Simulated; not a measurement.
# Step by step: formation energy of KAl13 (Fm-3) from the elements

Consider the formation energy of KAl13 (Fm-3) from the elements. Reaction: K (bcc) + 13 Al (fcc) → KAl13 (Fm-3). The sign is products less reactants. The value is per atom of the solid.

KAl13 (Fm-3), 14 atoms in the cell; this is a structure built by hand that this text hasn't matched to a measured one. Conventional cell: a = b = c = 10.6373 Å, α = β = γ = 90.00°.

Method: PAW, neutral cells at 0 K with nuclei at rest, on structures from PBE+D3(BJ). The program runs with its default PAW set. Other levels take these structures. The lattices are those relaxed with PBE+D3(BJ), so at other levels the solids can be strained. The PAW files were made for PBE and serve at the other functionals too. Space groups of crystals are read within 0.01 Å.

Total energies of the cells in eV, at zero smearing width. They compare only within one column; the weights balance every element.

```csv
cell,atoms,weight,r2SCAN+D4
KAl13 (Fm-3),14,+1,-8564.82784
K (bcc),1,−1,-1542.47907
Al (fcc),1,−13,-540.53452
```

r2SCAN+D4: (-8564.82784) − (-1542.47907) − 13 × (-540.53452) = 4.600 eV; dividing by 14 atoms gives 0.33 eV/atom.

What follows from the r2SCAN+D4 value: A formula unit of KAl13 has 14 atoms, so it forms with 0.3286 × 14 = 4.600 eV, or 443.8 kJ/mol at 96.485 kJ/mol per eV.
